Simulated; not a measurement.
A structure of hcp Y (1 1 0) on wurtzite GaN (0 0 1) (film strained to the substrate, started from cuts of the bulks and a machine-learned relaxation; slabs Ga24N24 and Y10, which can lie off the formulas) off equilibrium:

```xyz
58
Lattice="6.4370 0.0006 -0.0058 -0.0001 5.5732 0.1561 0.6503 -1.3823 24.9156" Properties=species:S:1:pos:R:3 pbc="T T T"
Ga     3.0375     2.1556     1.5339
Ga     6.3254     2.2848     1.5383
Ga     1.5434     4.9437     1.6118
Ga     4.6707     5.0647     1.6103
Ga     4.7009     1.2264     4.1390
Ga     1.4780     1.2115     4.1185
Ga     3.0978     3.9972     4.2056
Ga     6.3068     4.0170     4.2071
N      3.0924     2.1515     3.4901
N      6.3044     2.1840     3.4880
N      1.4850     4.9351     3.5675
N      4.6996     4.9718     3.5624
N      4.7435     1.3664     0.6882
N      1.4427     1.2695     0.8297
N      3.1256     4.0431     0.8888
N      6.2641     4.1513     0.7767
Ga     3.0866     2.0724     6.7821
Ga     6.3164     2.0822     6.7693
Ga     1.4811     4.8664     6.8552
Ga     4.7059     4.8613     6.8689
Ga     4.7202     1.0975     9.3618
Ga     1.4641     1.0702     9.3989
Ga     3.0792     3.8637     9.4386
Ga     6.3313     3.8491     9.4748
N      3.0820     2.0155     8.7398
N      6.3220     2.0333     8.7183
N      1.4769     4.8160     8.8095
N      4.7123     4.8066     8.8295
N      4.7026     1.1665     6.0930
N      1.4808     1.1649     6.0746
N      3.0959     3.9512     6.1661
N      6.3088     3.9581     6.1578
Ga     3.0819     1.8987    11.9831
Ga     6.3240     1.9365    12.1828
Ga     1.5054    -0.8384    12.0135
Ga     4.7047    -0.8300    11.8040
Ga     4.5710     0.9073    14.5644
Ga     3.5953     2.1616    16.8230
Ga     3.2151     3.5262    14.4420
Ga     6.2116     3.9869    14.6327
N      3.0658     1.7816    13.8767
N      6.2381     1.9688    14.2150
N      1.5760    -0.9781    13.9942
N      4.6519    -0.8347    13.7272
N      4.7391     1.0582    11.3055
N      1.4443     1.0127    11.3626
N      3.0751     3.8073    11.3857
N      6.3461     3.7924    11.4457
Y      6.5524     2.0188    16.4263
Y      1.8740    -0.4324    16.1184
Y      2.1769     1.9786    19.1715
Y      4.8978    -0.8347    17.7095
Y      5.3373     1.9523    20.2155
Y      0.7463    -0.8417    20.3987
Y      1.8167     1.8947    22.2241
Y      3.9075    -0.8710    21.4785
Y      5.0137     1.8119    24.0647
Y      0.7932    -0.9486    24.0558
```

All values below come from PBE (plane waves to 420 eV, PAW). No spin–orbit coupling; the runs are not spin-polarised. Its k-point mesh 4×5×1, Fermi–Dirac width 0.05 eV.

Question: What forces act on the atoms (eV/Å, in the order given), and what is the pressure?

Answer: 
| atom | Fx | Fy | Fz |
|---|---|---|---|
| Ga1 | 0.003 | 0.007 | 0.014 |
| Ga2 | 0.005 | 0.001 | -0.004 |
| Ga3 | -0.002 | 0.004 | 0.001 |
| Ga4 | -0.011 | -0.010 | 0.009 |
| Ga5 | 0.010 | 0.001 | 0.010 |
| Ga6 | -0.008 | 0.003 | 0.011 |
| Ga7 | 0.004 | 0.003 | 0.013 |
| Ga8 | -0.007 | -0.003 | 0.007 |
| N9 | -0.002 | -0.002 | -0.013 |
| N10 | -0.006 | 0.000 | 0.002 |
| N11 | -0.003 | 0.007 | -0.022 |
| N12 | 0.009 | -0.001 | 0.005 |
| N13 | 0.005 | 0.014 | -0.011 |
| N14 | -0.001 | -0.023 | -0.003 |
| N15 | -0.014 | 0.002 | 0.007 |
| N16 | -0.012 | -0.001 | -0.027 |
| Ga17 | -0.001 | -0.003 | 0.010 |
| Ga18 | 0.000 | -0.002 | 0.010 |
| Ga19 | 0.001 | 0.000 | 0.009 |
| Ga20 | -0.001 | 0.004 | 0.011 |
| Ga21 | -0.003 | -0.005 | 0.007 |
| Ga22 | -0.001 | 0.000 | 0.013 |
| Ga23 | 0.007 | -0.003 | 0.012 |
| Ga24 | -0.004 | 0.001 | 0.009 |
| N25 | -0.002 | -0.006 | -0.003 |
| N26 | 0.001 | -0.005 | -0.007 |
| N27 | 0.002 | 0.000 | -0.005 |
| N28 | -0.002 | 0.009 | -0.007 |
| N29 | -0.003 | 0.000 | -0.011 |
| N30 | 0.001 | -0.001 | -0.009 |
| N31 | -0.003 | 0.000 | -0.014 |
| N32 | 0.002 | 0.001 | -0.006 |
| Ga33 | 0.014 | -0.004 | -0.031 |
| Ga34 | -0.010 | 0.001 | 0.004 |
| Ga35 | 0.021 | -0.024 | -0.032 |
| Ga36 | -0.001 | -0.009 | -0.002 |
| Ga37 | 0.141 | -0.011 | 0.193 |
| Ga38 | -0.056 | -0.072 | -0.101 |
| Ga39 | 0.086 | 0.146 | 0.046 |
| Ga40 | 0.033 | -0.086 | 0.050 |
| N41 | -0.188 | -0.059 | -0.054 |
| N42 | -0.010 | -0.056 | -0.048 |
| N43 | -0.066 | 0.039 | -0.020 |
| N44 | -0.011 | -0.117 | -0.089 |
| N45 | 0.009 | 0.004 | 0.034 |
| N46 | -0.013 | -0.002 | 0.013 |
| N47 | 0.002 | 0.010 | 0.036 |
| N48 | -0.022 | -0.001 | 0.019 |
| Y49 | 0.016 | 0.033 | 0.057 |
| Y50 | 0.107 | 0.117 | -0.039 |
| Y51 | -0.060 | -0.020 | -0.090 |
| Y52 | 0.058 | 0.095 | -0.008 |
| Y53 | -0.001 | 0.018 | -0.010 |
| Y54 | 0.000 | -0.025 | 0.030 |
| Y55 | -0.005 | -0.003 | 0.020 |
| Y56 | 0.026 | 0.003 | -0.009 |
| Y57 | 0.010 | 0.001 | -0.026 |
| Y58 | -0.044 | 0.032 | 0.037 |

Pressure: 0.76 GPa.
